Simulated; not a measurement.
## wurtzite BeO: the defect F on the O site (F_O)

The numbers are results of PBE, PAW (plane waves to 420 eV), not measurements. Cell: 96 sites, 3×2×2; final energies on a 2×2×2 shifted mesh. Site at the start: the O site. Finite-size correction: monopole term and site-potential alignment. Dielectric constants: PBE linear response of the host. These values are not converged in cell size to better than tenths of an eV.  Spin–orbit coupling is left out. Each state is the lowest found from its start.

| charge | moment (μB) | largest move off a lattice site (Å) | image correction with alignment (eV) |
|---|---|---|---|
| +1 | not spin-polarised | 0.23 | 0.29 |
| 0 | 1.0 | 0.52 | 0.00 |
| −1 | not spin-polarised | 0.81 | 0.27 |

Transition levels above the valence-band maximum: ε(+1/0) = 6.79 eV; ε(0/−1) = 5.87 eV. On the lower envelope of the bound states, inside the gap: (+1/−1) at 6.33 eV; the others aren't thermodynamic.

Flagged in the runs: a host whose relaxation on this sampling wasn't shown to rest, a strain field that reaches the edge of the cell.
